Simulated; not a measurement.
We look at the energy of the reaction between neutral defects in Ni (fcc, Fm-3m). Reaction: cell B + cell C → cell A + 8 Ni (fcc). The sign is products less reactants.

Cell A: a supercell of 8 sites of Ni (fcc, Fm-3m) with one empty Ni site amid 12 Ni; H off the lattice sites (5 Ni at 1.79–1.89 Å); the closest two of these centres are 1.6 Å apart; spin state with PBE: parallel moments, net moment 3.9 μB a cell, k-point mesh 11×11×11.
```
Ni7H
1.0
    4.97942     0.00000     0.00000
    2.48971     4.31230     0.00000
    2.48971     1.43743     4.06568
Ni H
7 1
Direct
  0.00307   0.99693   0.50284
  0.00307   0.50284   0.99693
  0.00073   0.49927   0.49927
  0.50073   0.99927   0.99927
  0.49716   0.99693   0.50284
  0.49716   0.50284   0.99693
  0.49966   0.50034   0.50034
  0.76841   0.23159   0.23159
```

Cell B: a supercell of 8 sites of Ni (fcc, Fm-3m) with H off the lattice sites (6 Ni at 1.78 Å); spin state with PBE: parallel moments, net moment 4.3 μB a cell, k-point mesh 11×11×11.
```yaml
crystal:
  lattice:
    - [4.97942, 0.00000, 0.00000]
    - [2.48971, 4.31230, 0.00000]
    - [2.48971, 1.43743, 4.06568]
  atoms:
    - { symbol: Ni, position: [0.00000, 0.00000, 0.00000] }
    - { symbol: Ni, position: [0.99657, 0.99657, 0.50343] }
    - { symbol: Ni, position: [0.99657, 0.50343, 0.99657] }
    - { symbol: Ni, position: [0.99657, 0.50343, 0.50343] }
    - { symbol: Ni, position: [0.50343, 0.99657, 0.99657] }
    - { symbol: Ni, position: [0.50343, 0.99657, 0.50343] }
    - { symbol: Ni, position: [0.50343, 0.50343, 0.99657] }
    - { symbol: Ni, position: [0.50000, 0.50000, 0.50000] }
    - { symbol: H, position: [0.25000, 0.25000, 0.25000] }
```

Cell C: a supercell of 8 sites of Ni (fcc, Fm-3m) with one empty Ni site amid 12 Ni; spin state with PBE: parallel moments, net moment 4.6 μB a cell, k-point mesh 11×11×11.
```xyz
7
Lattice="4.9794 0.0000 0.0000 2.4897 4.3123 0.0000 2.4897 1.4374 4.0657" Properties=species:S:1:pos:R:3 pbc="T T T"
Ni     1.2449     0.7187     2.0328
Ni     1.2449     2.1562     0.0000
Ni     2.4897     2.8749     2.0328
Ni     2.4897     0.0000     0.0000
Ni     3.7346     0.7187     2.0328
Ni     3.7346     2.1562     0.0000
Ni     4.9794     2.8749     2.0328
```

Reference: Ni (fcc, Fm-3m), 8 atoms in the cell, a perfect crystal on lattice vectors that match the other cells'; spin state with PBE: parallel moments, net moment 5.1 μB a cell, k-point mesh 11×11×11 on the run's own vectors.

Computed with an electronic-structure code (plane waves, PAW), its PAW set soft_1, cutoff 420 eV. The structures are at rest with PBE, within the held lattices. Neutral cells; Fermi-Dirac smearing of at most 0.10 eV in the solids, energies taken to zero width. A dispersion term (D3(BJ), or D4 for r2SCAN) was computed beside these levels and is taken off wherever the name lacks it. No zero-point or thermal terms. Cells are local rest points, mostly with their start's symmetry. Spin states are those reached from the starting moments, not proven ground states. Values are for these cell sizes. Cell A has symmetry I4mm and got no random move, so less symmetric positions, which may lie lower, weren't tried. Cell B has symmetry Fm-3m and got no random move, so less symmetric positions, which may lie lower, weren't tried. Cell C has symmetry Fm-3m and got no random move, so less symmetric positions, which may lie lower, weren't tried.

Predict the value from PBE.

-0.34 eV, for cell B + cell C → cell A + 8 Ni (fcc).

The program is a code for electronic structure.
